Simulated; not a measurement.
**Alloy series in Ni**

The parent structure is Ni in the fcc (Cu type) structure (space group Fm-3m, No. 225; a = 3.4628 Å; ferromagnetic).

The other end (x = 1) is Fe in the fcc (Cu type) structure (space group Fm-3m, No. 225; non-magnetic): 9.87 Å³/atom, gap zero; this end may not be an ambient phase.

Fe replaces a fraction x of Ni; each row is one arrangement (x, atoms in the cell, starting space group or random), fully relaxed.

Calculations: DFT with PBEsol, PAW potentials and a 420 eV plane-wave cutoff, scalar-relativistic without spin-orbit coupling.

Candidates:
(a) x(Fe) = 0.75, 4 atoms, P4/mmm
(b) x(Fe) = 0.75, 4 atoms, Cmmm
(c) x(Fe) = 0.25, 4 atoms, Pmmm

Notes on the quantities. mixing energy: to 0.01 eV only: unlike meshes or grids.

Problem. Order them by mixing energy, highest first.

Solution. (b) x(Fe) = 0.75, 4 atoms, Cmmm (+0.02 eV/atom), (a) x(Fe) = 0.75, 4 atoms, P4/mmm (-0.03 eV/atom), (c) x(Fe) = 0.25, 4 atoms, Pmmm (-0.06 eV/atom)

The magnetic state is the one reached from the starting moments; the real material's order can differ, and small cells can't hold many antiferromagnetic ones. These are small ordered cells, not random alloys; other orderings at the same x differ. Stability against distortions was not tested. Starting moments died away, wholly or in part, for x(Fe) = 0.75, 4 atoms, P4/mmm, Ni → Fe and x(Fe) = 0.75, 4 atoms, Cmmm; another magnetic solution may exist. Spin-polarised in the final run: Fe3Ni, base and FeNi3; the other runs are not. This is not the structure that Fe has at room temperature and ambient pressure.
